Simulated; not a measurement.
## Sr: energy against volume

Sr (fcc, Fm-3m, 51.935 Å³/atom and stress up to 0.01 GPa in the relaxed cell, cube axes along x, y and z) under an equal strain ε along all three axes. PBEsol in a plane-wave DFT program (PAW, default set), 420 eV, 14×14×14 Γ-centred mesh, Fermi-Dirac smearing 0.05 eV. Against the start cell, which lies near the measured one, the relaxed cell differs by -7.6 % in volume; the values below rest on it.

Here V stands for volume and E for E less E0.

| volume (Å³/atom) | E less E0 (meV/atom) | pressure (GPa) |
|---|---|---|
| 48.8808 | 6.70 | 0.83 |
| 49.6328 | 3.55 | 0.61 |
| 50.3925 | 1.41 | 0.39 |
| 51.1598 | 0.24 | 0.19 |
| 51.9350 | 0.00 | 0.00 |
| 52.7179 | 0.64 | -0.18 |
| 53.5087 | 2.14 | -0.35 |
| 54.3073 | 4.45 | -0.51 |
| 55.1138 | 7.54 | -0.66 |
| 56.7508 | ? | ? |

Fit E of the 9 rows that show it with the third-order Birch-Murnaghan form, a cubic in V^(-2/3). With u = V^(-2/3) - 0.0719, the rows have u = 0.0029011, 0.0021436, 0.0013975, 0.0006628, -0.0000611, -0.0007741, -0.0014766, -0.0021687, -0.0028506. Least squares gives E = -0.017 - 183.6·u + 863508·u² - 729907·u³. Residuals (row less fit): 0.000, 0.000, -0.001, 0.000, 0.003, -0.003, 0.001, 0.000, 0.000; standard error 0.002 (degrees of freedom: 5). Its minimum lies at u = 0.0001063, so V0 = (0.0720063)^(-3/2) = 51.75. There d²E/du² = 1727000 and d³E/du³ = -4379000, so B0 = (4/9) × 51.75^(-7/3) × 1727000 × 0.160218 = 12.3 GPa (the last factor turns the table's units into GPa), and B0' = 4 + (2/3) × 0.0720063 × (-4379000)/1727000 = 3.9. B0' rests on the cubic coefficient alone.

**Question.** Predict the withheld E at V = 56.7508 from the fit, and compare with the calculation.

**Answer.** u = -0.0041849, so E = -0.017 - 183.6 × (-0.0041849) + 863508 × (-0.0041849)² - 729907 × (-0.0041849)³ = 15.928 meV/atom. The calculation gives 15.98 meV/atom, 0.052 meV/atom above the prediction (0.3 % of the range of E in the table). The row lies outside the fitted rows, so this is an extrapolation. The scatter of the fitted rows lies at the last printed digit.

In a metal these values are sensitive to mesh and smearing; energies are taken to zero smearing, stresses follow the free energy. Other structures, which can take over under pressure, weren't tried. The same form fitted to the pressure column gives B0' = 3.5; series where the two differ by over 0.4 aren't shown. Rows are the converged runs of the series near zero and its far end, less any whose ions stayed unrelaxed beside relaxed ones; series whose fitted rows scatter by over a few per cent of the range, as at a crossing or softening among them, aren't shown in this form.
